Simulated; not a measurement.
Data:

End structure of a slab of composition MoP (14 atoms a cell, 20.7 Å from the lowest to the highest atom), built from the crystal MoP of space group 187, at the in-plane lattice given:

```yaml
crystal:
  lattice:
    - [3.23476, 0.00000, 0.00000]
    - [-1.61738, 2.80138, 0.00000]
    - [0.00000, 0.00000, 38.00000]
  atoms:
    - { symbol: Mo, position: [0.00000, 0.00000, 0.25240] }
    - { symbol: P, position: [0.33333, 0.66667, 0.21053] }
    - { symbol: Mo, position: [0.00000, 0.00000, 0.33614] }
    - { symbol: P, position: [0.33333, 0.66667, 0.29427] }
    - { symbol: Mo, position: [0.00000, 0.00000, 0.42022] }
    - { symbol: P, position: [0.33333, 0.66667, 0.37801] }
    - { symbol: Mo, position: [0.00000, 0.00000, 0.50438] }
    - { symbol: P, position: [0.33333, 0.66667, 0.46208] }
    - { symbol: Mo, position: [0.00000, 0.00000, 0.58864] }
    - { symbol: P, position: [0.33333, 0.66667, 0.54644] }
    - { symbol: Mo, position: [0.00000, 0.00000, 0.67299] }
    - { symbol: P, position: [0.33333, 0.66667, 0.63120] }
    - { symbol: Mo, position: [0.00000, 0.00000, 0.75447] }
    - { symbol: P, position: [0.33333, 0.66667, 0.71730] }
```

Slab: 14 atoms; k 12x12x1, smearing 0.1 eV, dipole-corrected; 5 atoms held, the rest relaxed; start symmetry kept, larger cells not searched; no spin, no spin-orbit, no U.

### Question
Estimate the work function of the top face that PBE run with an electronic-structure code returns for this input.

### Answer
4.13 eV
